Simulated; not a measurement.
# Na interstitial in silicon

Computed with PBE, PAW (plane waves to 420 eV). The supercell holds 64 host sites (2×2×2 repeats of the unit cell), with a 2×2×2 shifted k-point sampling for the final energies. Site at the start: void with 6Si nearest. Finite-size correction: monopole term and site-potential alignment. Dielectric constants: PBE linear response of the host. Host gap at this level: 0.61 eV. These values are not converged in cell size to better than tenths of an eV. Levels are measured in PBE's own, too narrow, gap. Spin–orbit coupling is left out. Each state is the lowest found from its start.

Formation energies E_f are given with the Fermi level at the valence-band maximum. Chemical conditions: host crystal and elements as references (Δμ(Na) = 0.00 eV; Na taken from its element, since no compound that bounds it was computed at this level; only phases computed here count, gases as isolated molecules at 0 K). Reference phases: Na: bcc Na.

The name describes the start; the neighbours show where the added atom ended.

```tsv
charge	moment (μB)	point group	largest move off a lattice site (Å)	neighbours of the added atom at the end (Å)	image correction with alignment (eV)	E_f, host crystal and elements as references (eV)
+1	not spin-polarised	Td	0.15	Si 2.52, Si 2.52, Si 2.52, Si 2.52	0.25	1.35
0†	fractional	–	0.15	Si 2.52, Si 2.52, Si 2.52, Si 2.52	0.00	2.08
```

† Not settled in this cell, so no level is given: charge 0: fractional moment, a level filled in part, carriers not clearly localised, level within 0.1 eV of a band edge or past it.

Point groups are those of the whole cell at tolerances of 0.03 and 0.1 Å ("near" where only the looser one holds); none is given for unsettled states.

No other site or start that was run ended lower by more than 0.1 eV.
